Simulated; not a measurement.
## Fermi-surface data of TiPt (Pm-3m)

Consider the following.

```
CELL_PARAMETERS angstrom
      3.14119     0.00000     0.00000
      0.00000     3.14119     0.00000
      0.00000     0.00000     3.14119
ATOMIC_POSITIONS crystal
  Ti 0.50000 0.50000 0.50000
  Pt 0.00000 0.00000 0.00000
```

Calculation: PBEsol, rigid bands (plane waves, PAW, scalar-relativistic). Geometry: cell and atoms relaxed with PBEsol.

```
Quantity                                                         Result
------------------------------------  ---------------------------------
density of states at the Fermi level  2.65 states/(eV·cell), both spins
bare Sommerfeld coefficient                    3.1 mJ/(mol of atoms·K²)
Drude plasma energy                                              6.3 eV
root-mean-square Fermi velocity                               4.2e5 m/s
resistivity times τ                                   12.2 ×10⁻²² Ω·m·s
```

A metal at this level (no band gap); rigid bands, thermally averaged at 300 K, both spins. Spin-orbit coupling is left out, which matters with elements this heavy. τ is one relaxation time for all states.

Formula and space group known from diffraction (Crystallography Open Database): TiPt (Pm-3m). This cubic B2 form is the high-temperature phase; at room temperature TiPt is orthorhombic (B19). The 300 K here only sets the electrons' thermal averaging.
